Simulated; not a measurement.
**tetragonal CuAl2 (1 0 1) on beta Si3N4 (1 0 0) (film strained to the substrate, started from cuts of the bulks and a machine-learned relaxation; slabs Si20N32 and Al24Cu12, which can lie off the formulas)**

A periodic stack without vacuum, tetragonal CuAl2 (1 0 1) on beta Si3N4 (1 0 0) (film strained to the substrate, started from cuts of the bulks and a machine-learned relaxation; slabs Si20N32 and Al24Cu12, which can lie off the formulas): substrate slab Si20N32, film Al24Cu12, surface cells [[0, -2], [1, 0]] and [[-2, -1], [0, -1]], film strained by -3.3 and -1.5 %, outermost planes N/N and Al/Al as cut, which need not be the usual terminations and can put a slab off its formula.

The start was prepared with a machine-learned potential, and the result is one local minimum, with the in-plane cell held and forces under 0.04 eV/Å; the film can end far from its bulk form.

These are PBE (plane waves to 420 eV, PAW) values and carry that method's errors. Spin–orbit coupling is left out; the runs are not spin-polarised; PBE gaps are too small against experiment. Its k-point mesh 5×4×1, Fermi–Dirac width 0.05 eV.

```
Property                                                                                    Value
--------------------------------------------------------------------------------  ---------------
interface area                                                                            44.9 Å²
period                                                                                    24.24 Å
heights between the nearest atoms of the two slabs at the two interfaces          0.61 and 0.61 Å
Al–N contacts across the interfaces within 1.22 times the sum of covalent radii   24, mean 1.94 Å
Al–Si contacts across the interfaces within 1.22 times the sum of covalent radii   8, mean 2.70 Å
```

```yaml
crystal:
  lattice:
    - [5.85138, -0.00541, -0.14580]
    - [-0.00005, 7.65842, -0.28515]
    - [-2.06089, -4.10032, 24.46990]
  atoms:
    - { symbol: Si, position: [0.35278, 0.21314, 0.18285] }
    - { symbol: Si, position: [0.85341, 0.21280, 0.18280] }
    - { symbol: Si, position: [0.05104, 0.13336, 0.07039] }
    - { symbol: Si, position: [0.55160, 0.13662, 0.07174] }
    - { symbol: Si, position: [0.34782, 0.60150, 0.16915] }
    - { symbol: Si, position: [0.84710, 0.60144, 0.16895] }
    - { symbol: Si, position: [0.04758, 0.53307, 0.05867] }
    - { symbol: Si, position: [0.54597, 0.53234, 0.05756] }
    - { symbol: N, position: [0.03298, 0.30229, 0.03141] }
    - { symbol: N, position: [0.53319, 0.29817, 0.02821] }
    - { symbol: N, position: [0.36649, 0.44310, 0.21031] }
    - { symbol: N, position: [0.86613, 0.44282, 0.21009] }
    - { symbol: N, position: [0.11272, 0.11956, 0.20364] }
    - { symbol: N, position: [0.61259, 0.12000, 0.20365] }
    - { symbol: N, position: [0.31856, 0.17774, 0.11142] }
    - { symbol: N, position: [0.82099, 0.17650, 0.11137] }
    - { symbol: N, position: [0.03003, 0.93421, 0.02551] }
    - { symbol: N, position: [0.53207, 0.93124, 0.03291] }
    - { symbol: N, position: [0.28116, 0.58794, 0.02605] }
    - { symbol: N, position: [0.78412, 0.58883, 0.02764] }
    - { symbol: N, position: [0.36759, 0.81115, 0.21231] }
    - { symbol: N, position: [0.86646, 0.81109, 0.21216] }
    - { symbol: N, position: [0.07996, 0.58742, 0.12946] }
    - { symbol: N, position: [0.57856, 0.58300, 0.12863] }
    - { symbol: Si, position: [0.12639, 0.93149, 0.23293] }
    - { symbol: Si, position: [0.62653, 0.93218, 0.23310] }
    - { symbol: Si, position: [0.47856, 0.91437, 0.45614] }
    - { symbol: Si, position: [0.98013, 0.91504, 0.45725] }
    - { symbol: Si, position: [0.17825, 0.84597, 0.34566] }
    - { symbol: Si, position: [0.67898, 0.84603, 0.34586] }
    - { symbol: Si, position: [0.39967, 0.51597, 0.28189] }
    - { symbol: Si, position: [0.89954, 0.51528, 0.28172] }
    - { symbol: Si, position: [0.47508, 0.31395, 0.44443] }
    - { symbol: Si, position: [0.97451, 0.31070, 0.44308] }
    - { symbol: Si, position: [0.17330, 0.23431, 0.33198] }
    - { symbol: Si, position: [0.67266, 0.23464, 0.33204] }
    - { symbol: N, position: [0.15958, 0.00437, 0.30451] }
    - { symbol: N, position: [0.65994, 0.00463, 0.30472] }
    - { symbol: N, position: [0.49309, 0.14507, 0.48344] }
    - { symbol: N, position: [0.99299, 0.14920, 0.48664] }
    - { symbol: N, position: [0.24494, 0.85935, 0.48873] }
    - { symbol: N, position: [0.74197, 0.85852, 0.48715] }
    - { symbol: N, position: [0.44611, 0.86007, 0.38536] }
    - { symbol: N, position: [0.94753, 0.86450, 0.38618] }
    - { symbol: N, position: [0.15847, 0.63630, 0.30252] }
    - { symbol: N, position: [0.65963, 0.63634, 0.30267] }
    - { symbol: N, position: [0.41336, 0.32796, 0.31121] }
    - { symbol: N, position: [0.91349, 0.32747, 0.31119] }
    - { symbol: N, position: [0.49611, 0.51319, 0.48929] }
    - { symbol: N, position: [0.99395, 0.51612, 0.48187] }
    - { symbol: N, position: [0.20754, 0.26954, 0.40342] }
    - { symbol: N, position: [0.70511, 0.27073, 0.40346] }
    - { symbol: Al, position: [0.26848, 0.12938, 0.53428] }
    - { symbol: Al, position: [0.76336, 0.63745, 0.51428] }
    - { symbol: Al, position: [0.27828, 0.98713, 0.64440] }
    - { symbol: Al, position: [0.78716, 0.49258, 0.64804] }
    - { symbol: Al, position: [0.23811, 0.41700, 0.62528] }
    - { symbol: Al, position: [0.74488, 0.90718, 0.62424] }
    - { symbol: Al, position: [0.25321, 0.63494, 0.51699] }
    - { symbol: Al, position: [0.76113, 0.12895, 0.53501] }
    - { symbol: Al, position: [0.13859, 0.72381, 0.70719] }
    - { symbol: Al, position: [0.63128, 0.21777, 0.71031] }
    - { symbol: Al, position: [0.38851, 0.72255, 0.80759] }
    - { symbol: Al, position: [0.89575, 0.22875, 0.80447] }
    - { symbol: Al, position: [0.36969, 0.09010, 0.78536] }
    - { symbol: Al, position: [0.87166, 0.58921, 0.78371] }
    - { symbol: Al, position: [0.15748, 0.35642, 0.72957] }
    - { symbol: Al, position: [0.65543, 0.85745, 0.73113] }
    - { symbol: Al, position: [0.24866, 0.45891, 0.87039] }
    - { symbol: Al, position: [0.74006, 0.95357, 0.86682] }
    - { symbol: Al, position: [0.25756, 0.31767, 0.98063] }
    - { symbol: Al, position: [0.76281, 0.81004, 0.00053] }
    - { symbol: Al, position: [0.27285, 0.81233, 0.99779] }
    - { symbol: Al, position: [0.76514, 0.31827, 0.97980] }
    - { symbol: Al, position: [0.28920, 0.02947, 0.88976] }
    - { symbol: Al, position: [0.78232, 0.53909, 0.89059] }
    - { symbol: Cu, position: [0.44986, 0.69384, 0.63163] }
    - { symbol: Cu, position: [0.95541, 0.19016, 0.63213] }
    - { symbol: Cu, position: [0.53657, 0.19540, 0.61365] }
    - { symbol: Cu, position: [0.03290, 0.68437, 0.60394] }
    - { symbol: Cu, position: [0.53249, 0.40531, 0.79908] }
    - { symbol: Cu, position: [0.03203, 0.90209, 0.79890] }
    - { symbol: Cu, position: [0.49541, 0.54440, 0.71599] }
    - { symbol: Cu, position: [0.99466, 0.04109, 0.71579] }
    - { symbol: Cu, position: [0.49402, 0.76167, 0.91084] }
    - { symbol: Cu, position: [0.99059, 0.25081, 0.90116] }
    - { symbol: Cu, position: [0.57185, 0.25600, 0.88264] }
    - { symbol: Cu, position: [0.07739, 0.75240, 0.88320] }
```
